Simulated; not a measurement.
A working input for Cs2InBiI6 (Fm-3m, 10 atoms in the cell) (DFT, PBEsol, plane waves, default PAW files made with PBE):

Input:
```yaml
# Cs2InBiI6
crystal:
  lattice:
    - [0.000000, 6.500694, 6.500694]
    - [6.500694, 0.000000, 6.500694]
    - [6.500694, 6.500694, 0.000000]
  atoms:
    - { symbol: Cs, position: [0.750000, 0.750000, 0.750000] }
    - { symbol: Cs, position: [0.250000, 0.250000, 0.250000] }
    - { symbol: In, position: [0.500000, 0.500000, 0.500000] }
    - { symbol: Bi, position: [0.000000, 0.000000, 0.000000] }
    - { symbol: I, position: [0.755960, 0.244040, 0.244040] }
    - { symbol: I, position: [0.244040, 0.755960, 0.755960] }
    - { symbol: I, position: [0.244040, 0.755960, 0.244040] }
    - { symbol: I, position: [0.755960, 0.244040, 0.755960] }
    - { symbol: I, position: [0.244040, 0.244040, 0.755960] }
    - { symbol: I, position: [0.755960, 0.755960, 0.244040] }
kpoints:
  mp_grid: { grid: [3, 3, 3] }
hamiltonian:
  xc: pbesol
  pseudopotentials: { kind: paw }
scf:
  occupations: { method: gaussian, width: 0.05 eV }
output:
  forces: true
  eigenvalues: true
  stress: true
```

The run converged in 8 iterations: free energy E − TS (on the zero of these files) -73541.2608 eV; top of the valence band (on the code's own zero) 3.47 eV; gap on the k-point mesh 0.77 eV; pressure -1.70 GPa; largest force (vector length) 0.240 eV/Å. Each of these slips is then made, one at a time:

(1)
```diff
-    - { symbol: In, position: [0.500000, 0.500000, 0.500000] }
+    - { symbol: In2+, position: [0.500000, 0.500000, 0.500000] }
```

(2)
Cartesian coordinates in Å typed under `position` for all atoms, where the program reads them as fractional

Problem. What happens in each case?

Solution. 
(1) A mistyped element symbol. The program stopped before any SCF iteration.
```
Error: YAML parse error: error: line 10 column 17: `In2+` is not an element symbol (H … Og, case-exact)
  --> <input>:10:17
   |
 8 |     - { symbol: Cs, position: [0.750000, 0.750000, 0.750000] }
 9 |     - { symbol: Cs, position: [0.250000, 0.250000, 0.250000] }
10 |     - { symbol: In2+, position: [0.500000, 0.500000, 0.500000] }
   |            [...]
```

(2) Fractional and Cartesian coordinates mixed up. The run converged in 9 iterations without an error; against the sound input the free energy rises by 1.04 eV/atom, the pressure goes from -1.70 to 4.01 GPa, the largest force goes from 0.240 to 3.308 eV/Å and no clean gap remains on the mesh (levels overlap or are partly filled), against 0.77 eV before.

The starting cell comes from a database of computed structures (which also holds hypothetical and non-ambient phases and stackings), without a prior relaxation at this level. Its lattice was rescaled by a random factor within 2.5 % of one. Spin-orbit coupling is off. The program's pressure includes its estimate of the finite-basis (Pulay) stress.

Left out of this page: 1 run of the series stopped by limits of time or memory; 4 runs of the series outside the window shown, repeating another row's setting, or not comparable.
